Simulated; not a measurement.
An input (PBE/PAW, no SOC, earlier PAW set):

Input:
```yaml
crystal:
  lattice:
    - [4.5660284192, 0, 0]
    - [2.2830142096, 3.9542966054, 0]
    - [0, 0, 16.8640732963]
  atoms:
    - { symbol: Si, position: [0.6666666667, 0.1666666667, 0.4447324124] }
    - { symbol: Yb, position: [0.3333333333, -0.1666666667, 0.5] }
    - { symbol: Si, position: [1, 0.5, 0.5552675876] }
basis: { ecutwfc: 420, ecutrho_ratio: 4, xc_grid: 2, fft_grid_basis: typed }
kpoints: { mp_grid: { grid: [12, 12, 1] } }
hamiltonian:
  xc: pbe
  dispersion: none
  pseudopotentials: { paw: { folder: ./paw }, kind: paw }
scf: { occupations: { method: fermi_dirac, width: 0.05 }, convergence: { dr2_threshold: 0.0000000003 } }
relax: { f_tol: 0.01, max_steps: 50 }
output: { forces: true, stress: true }
checkpoint: { write: state.ck, write_every: 1000 }
```

Question: Which symmetry and how many k-points will the program report, and about how many plane waves at Γ?

Answer: Space group P-3m1 (ITA 164) with 12 operations, k-points 19 of 144, and 6003 plane waves at Γ.

The state of the 4f shell was not checked for lower solutions. No phonon test of stability was made. All final runs are without spin polarisation. The cell was made from YbSi₂ in the fluorite structure (space group Fm-3m, No. 225; a hypothetical phase, not in the database extracts checked) by this change: a free-standing slab of 1 layer (3 atoms, 3 a layer) is cut normal to [111], with 15 Å of vacuum and the in-plane cell held at bulk.
